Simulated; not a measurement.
# rock-salt YP (0 0 1) on zinc-blende GaAs (0 0 1) (film strained to the substrate, started from cuts of the bulks and a machine-learned relaxation; slabs As6Ga5 and P4Y4, which can lie off the formulas)

A periodic stack without vacuum, rock-salt YP (0 0 1) on zinc-blende GaAs (0 0 1) (film strained to the substrate, started from cuts of the bulks and a machine-learned relaxation; slabs As6Ga5 and P4Y4, which can lie off the formulas): substrate slab As6Ga5, film P4Y4, surface cells [[1, 0], [1, 1]] and [[1, 0], [1, 1]], film strained by +1.3 and +1.3 %, outermost planes As/As and PY/PY as cut, which need not be the usual terminations and can put a slab off its formula.

The start was prepared with a machine-learned potential, and the result is one local minimum, with the in-plane cell held and forces under 0.04 eV/Å; the film can end far from its bulk form.

All values below come from PBE (plane waves to 420 eV, PAW). Scalar-relativistic, without spin–orbit coupling; the runs are not spin-polarised; PBE gaps are too small against experiment. Its k-point mesh 8×8×1, Fermi–Dirac width 0.05 eV.

```
Property                                                                                                                                                                             Result
-------------------------------------------------------------------------------  ----------------------------------------------------------------------------------------------------------
interface area                                                                                                                                                                      16.5 Å²
period                                                                                                                                                                              26.94 Å
heights between the nearest atoms of the two slabs at the two interfaces                                                                                                    2.09 and 2.09 Å
As–Y contacts across the interfaces within 1.22 times the sum of covalent radii                                                                                              4, mean 3.13 Å
As–P contacts across the interfaces within 1.22 times the sum of covalent radii                                                                                              2, mean 2.37 Å
estimate of the barrier                                                          withheld, since the Fermi level falls at or inside a band of the host, which a slab this thin can't settle
```

```
Ga5Y4As6P4
1.0
    4.06280     0.00007     0.00104
   -0.00005     4.06244    -0.05378
    0.34353    -0.01997    26.94557
As Ga P Y
6 5 4 4
Direct
  0.83784   0.52912   0.14301
  0.49649   0.01995   0.03772
  0.82998   0.54977   0.35680
  0.34097   0.03861   0.24998
  0.81123   0.70689   0.56908
  0.32101   0.04750   0.46376
  0.84622   0.03411   0.19664
  0.33876   0.52457   0.08924
  0.82582   0.05522   0.41013
  0.33457   0.54349   0.30339
  0.31585   0.54892   0.51752
  0.29211   0.99380   0.75068
  0.80059   0.43955   0.64680
  0.22825   0.01579   0.96005
  0.78187   0.50451   0.85617
  0.79199   0.49674   0.75245
  0.30100   0.95152   0.64973
  0.74021   0.51538   0.95712
  0.28485   0.00417   0.85442
```
